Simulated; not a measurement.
```
CELL_PARAMETERS angstrom
      5.75409     0.00000     0.00000
     -2.87705     4.98319     0.00000
      0.00000     0.00000     6.80475
ATOMIC_POSITIONS crystal
  Si 0.45524 0.00000 0.83333
  Si 0.00000 0.45524 0.16667
  Si 0.54476 0.54476 0.50000
  S  0.36994 0.31224 0.75972
  S  0.68776 0.05770 0.09305
  S  0.94230 0.63006 0.42639
  S  0.05770 0.68776 0.90695
  S  0.31224 0.36994 0.24028
  S  0.63006 0.94230 0.57361
```

No spin polarisation.

Computed with r2SCAN, scalar-relativistic without spin-orbit coupling. Settings: 7×7×5 k-points, 0.05 eV Fermi–Dirac smearing.

Q: Predict the space group.

A: P3_121 (No. 152).

Q: Estimate the width of the top valence band.

A: 0.35 eV.

Swap products start from the parent's structure and symmetry; they can be hypothetical, and stability was not tested.
